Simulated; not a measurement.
A 32-atom cell of (Al,Ga)N started in the wurtzite structure, site fractions Al 0.250, Ga 0.750, short-range order +0.06 in the first shell of the mixed sites (0 is random, a negative value favours unlike neighbours), space group P1 at the end. The mixed sublattice has 16 sites.

The mixing enthalpy is taken against the end members in the wurtzite type, relaxed in the same cell and mesh.

All values below come from PBE (plane waves to 420 eV, PAW). Scalar-relativistic, without spin–orbit coupling; PBE gaps are too small against experiment. Its k-point mesh 4×4×2, Fermi–Dirac width 0.01 eV.

```tsv
cell	energy at zero smearing (eV)	PBE gap (eV)
AlN	-14788.063	4.034
GaN	-66686.694	1.710
AlGa3N4	-53711.885	2.188
```

Q: Work out the mixing enthalpy per mixed site and the interaction parameter Ω of a regular solution, and the gap bowing b.

A: With x = 12/16 of the second end member, ΔH = [-53711.885 − 4/16 × (-14788.063) − 12/16 × (-66686.694)] / 16 = 9 meV against the separate end members. Ω = ΔH / x(1 − x) = 50 meV, which puts the top of the miscibility gap of this model at Ω / 2k = 290 K. b = [0.250 × 4.034 + 0.750 × 1.710 − 2.188] / x(1 − x) = 0.5 eV, from this one cell.
